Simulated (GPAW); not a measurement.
GPAW run on BaF2 (Fm-3m, 3 atoms in the cell): self-consistent single point.

Method of the run: PBE, GPAW PAW datasets PBE (gpaw-data 1.0.1) (plane waves; GPAW 25.7.0).

```yaml
crystal:
  lattice:
    - [0.00000, 3.09294, 3.09294]
    - [3.09294, 0.00000, 3.09294]
    - [3.09294, 3.09294, 0.00000]
  atoms:
    - { symbol: Ba, position: [0.00000, 0.00000, 0.00000] }
    - { symbol: F, position: [0.25000, 0.25000, 0.25000] }
    - { symbol: F, position: [0.75000, 0.75000, 0.75000] }
```

Reference input (self-consistent single point, DFT PBE, plane waves, GPAW PAW datasets PBE (gpaw-data 1.0.1)): mode = pw; ecut = 900 eV; xc = PBE; kpts = 9 9 9; mesh shift (steps) = 0 0 0; occupations.name = fermi-dirac; occupations.width = 0.05 eV; nbands = -8; convergence.bands = -6; symmetry.symmorphic = false; symmetry.tolerance = 0.0005; maxiter = 120. This run's input differs from it in these lines:

```diff
@@ -13,3 +13,3 @@
 
-calc = GPAW(mode={'name': 'pw', 'ecut': 900},
+calc = GPAW(mode={'name': 'pw', 'ecut': 1170},
             xc='PBE',
```

The program printed (abridged):

```
     iter     time        total  log10-change:
                         energy   eigst   dens
iter:   1 --:--:--   -18.110883   +1.86
iter:   2 --:--:--   -17.865835   +0.50  -1.14
iter:   3 --:--:--   -17.185963   -0.10  -1.19
iter:   4 --:--:--   -17.182842   -1.18  -1.42
iter:   5 --:--:--   -17.303542   -1.35  -1.45
iter:   6 --:--:--   -17.231147   -2.01  -1.83
iter:   7 --:--:--   -17.218994   -2.65  -2.13
iter:   8 --:--:--   -17.211294   -2.39  -2.32
iter:   9 --:--:--   -17.210951c  -3.54  -2.86
iter:  10 --:--:--   -17.212448c  -2.90  -3.11
iter:  11 --:--:--   -17.211754c  -4.72  -2.62
iter:  12 --:--:--   -17.211145c  -3.95  -2.79
iter:  13 --:--:--   -17.210917c  -4.19  -3.07
   [... 4 lines left out ...]
iter:  18 --:--:--   -17.210868c  -5.42  -3.79
iter:  19 --:--:--   -17.210868c  -7.38  -3.88
iter:  20 --:--:--   -17.210869c  -6.64  -3.89
iter:  21 --:--:--   -17.210869c  -7.04  -3.99
iter:  22 --:--:--   -17.210869c  -8.11c -4.06c
Converged after 22 iterations.

Dipole moment: (-0.000000, -0.000000, -0.000000) |e|*Ang

Energy contributions relative to reference atoms: (reference = -226706.004082)

Kinetic:        +20.915697
Potential:      -19.431223
External:        +0.000000
XC:             -18.574675
Entropy (-ST):   -0.000000
Local:           -0.120668
SIC:             +0.000000
--------------------------
Free energy:    -17.210869
Extrapolated:   -17.210869

Showing only first 2 kpts
 Kpt  Band  Eigenvalues  Occupancy
  0    10      1.81453    2.00000
  0    11      1.81453    2.00000
  0    12      8.71595    0.00000
  0    13     11.13242    0.00000

  1    10      1.83311    2.00000
  1    11      1.83311    2.00000
  1    12      9.09163    0.00000
  1    13     10.98559    0.00000

Fermi level: 3.87910

Gap: 6.812 eV
Transition (v -> c):
   [... lines left out ...]
Direct gap: 6.901 eV
Transition at: (s=0, k=0, n=11, [0.00, 0.00, 0.00])
Energy (eV): -17.210869

Forces in eV/Ang:
  0 Ba    0.00000   -0.00000   -0.00000
  1 F    -0.00000   -0.00000   -0.00000
  2 F    -0.00000    0.00000    0.00000

Stress tensor:
    -0.014013     0.000000    -0.000000
     0.000000    -0.014013    -0.000000
    -0.000000    -0.000000    -0.014013
Stress (GPa, Voigt): [-2.2451 -2.2451 -2.2451 -0.     -0.      0.    ]
```

The run converged in 22 iterations. GPAW prints stress with tension positive. Against the reference run the free energy goes down by 32.6 meV/atom and the gap on the mesh hardly changes (6.810 to 6.812 eV).

The starting cell comes from a database of computed structures (which also holds hypothetical and non-ambient phases and stackings), without a prior relaxation at this level. Its lattice was rescaled by a random factor within 2.5 % of one.

Cost on one core of a shared machine: roughly 60 s.
